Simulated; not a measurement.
**A computed series for Mg2Sn: response to strain**

The reference is Mg₂Sn (space group Fm-3m, No. 225; relaxed with 0.1 eV smearing).

```
Mg2Sn
1.0
    0.00000     3.40879     3.40879
    3.40879     0.00000     3.40879
    3.40879     3.40879     0.00000
Mg Sn
2 1
Direct
  0.25000   0.25000   0.25000
  0.75000   0.75000   0.75000
  0.00000   0.00000   0.00000
```

Cartesian axes are those of the cell as printed.

Strains are applied to the cell and any free atomic positions relax; under biaxial strain the out-of-plane vector relaxes too.

Method: PBE (plane waves to 420 eV, PAW, spin-orbit coupling left out).

Notes on the quantities. energy relative to the base: free energy F.

```tsv
biaxial strain, plane normal [001], relaxed out of plane (%)	energy relative to the base (meV/atom)
0	0.0
0.5	0.3
1	?
1.5	2.7
2	4.8
2.5	7.3
3	10.4
```

### Question
Fit ΔE = Aε² + Bε³ (ε in %) to the rows shown and predict the withheld row.

### Answer
Least squares on the printed values gives A = 1.26 and B = -0.035 meV/atom (largest residual 0.0 meV/atom); this predicts 1.2 meV/atom, and the run gives 1.2 meV/atom, in agreement.

Whether these cells are dynamically stable was not tested.

The program is a quantum-chemistry and plane-wave code.
